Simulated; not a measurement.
A structure of Pb(S,Se,Te) alloy cell Pb16S7Se3Te6 (rock salt start) off equilibrium:

```xyz
32
Lattice="-6.2831 6.2739 6.2743 6.2820 -6.2694 6.2687 6.2803 6.2665 -6.2698" Properties=species:S:1:pos:R:3 pbc="T T T"
Pb     6.0707     3.2908    -2.9789
Pb     6.1988     0.1815     0.1078
Pb     6.5314    -3.0155     3.2505
Pb     3.1915     6.3090    -3.2440
Pb     0.0909     0.1110     0.1816
Pb     3.1801     2.9548     0.0236
Pb     3.1001     0.1952     3.1094
Pb     6.2834     3.0311     2.9602
Pb     3.0929    -3.1017     6.4826
Pb    -0.2358     6.1510    -0.1188
Pb    -0.0014     2.9599     3.0342
Pb     3.1351     5.9904     3.2787
Pb     0.1989    -0.1556     6.1090
Pb     3.1396     3.0076     6.3115
Pb    -3.1424     6.3242     3.1136
Pb    -3.1446     3.3728     6.0178
S      3.1136     0.0348     6.2902
S     -3.1428     3.1546     3.0634
Te     3.1834     6.1851    -0.0912
Te     0.0126     3.1327     6.2448
S      3.1384     3.0385     3.0948
Te     0.0236    -0.0195     9.4005
Te    -0.0193     9.4179     0.0009
S      3.1413     0.0624     0.0033
Te    -0.0276     6.2713     3.1462
Te     3.0896    -3.0175     3.2189
Se     9.4232     0.0118     0.0814
Se     0.0092     3.1108     0.0369
S      3.1681     3.0802    -3.1111
S      0.0045     0.0187     3.1302
S      6.2704     3.1280     0.0187
Se     6.2725     0.0369     3.1122
```

Level of theory: PBE (plane waves to 420 eV, PAW). No spin–orbit coupling. Its k-point mesh 3×3×3, Fermi–Dirac width 0.01 eV.

Task: What forces act on the atoms (eV/Å, in the order given), and what is the pressure?

Result: 
| atom | Fx | Fy | Fz |
|---|---|---|---|
| Pb1 | 0.420 | -0.156 | -0.147 |
| Pb2 | 0.120 | -0.207 | -0.221 |
| Pb3 | -0.365 | -0.190 | -0.174 |
| Pb4 | -0.001 | 0.051 | 0.221 |
| Pb5 | -0.123 | -0.225 | -0.214 |
| Pb6 | 0.003 | 0.364 | 0.012 |
| Pb7 | 0.004 | -0.501 | -0.007 |
| Pb8 | 0.003 | 0.216 | 0.201 |
| Pb9 | 0.000 | -0.124 | -0.495 |
| Pb10 | 0.301 | 0.186 | 0.191 |
| Pb11 | -0.001 | 0.213 | 0.198 |
| Pb12 | 0.012 | 0.309 | -0.182 |
| Pb13 | -0.335 | 0.153 | 0.170 |
| Pb14 | -0.003 | 0.083 | 0.043 |
| Pb15 | -0.002 | 0.033 | -0.025 |
| Pb16 | 0.003 | -0.267 | 0.334 |
| S17 | 0.133 | 0.014 | 0.024 |
| S18 | -0.003 | -0.096 | 0.249 |
| Te19 | -0.126 | 0.220 | 0.364 |
| Te20 | -0.083 | 0.017 | 0.135 |
| S21 | -0.007 | 0.321 | 0.034 |
| Te22 | -0.156 | 0.130 | 0.019 |
| Te23 | 0.086 | -0.081 | 0.001 |
| S24 | 0.003 | -0.154 | 0.019 |
| Te25 | 0.152 | 0.003 | -0.070 |
| Te26 | 0.132 | -0.296 | -0.220 |
| Se27 | -0.005 | 0.014 | -0.302 |
| Se28 | -0.003 | 0.059 | -0.105 |
| S29 | -0.156 | 0.016 | -0.087 |
| S30 | -0.022 | 0.045 | -0.051 |
| S31 | -0.003 | -0.055 | 0.032 |
| Se32 | 0.023 | -0.094 | 0.054 |

Pressure: 0.14 GPa.
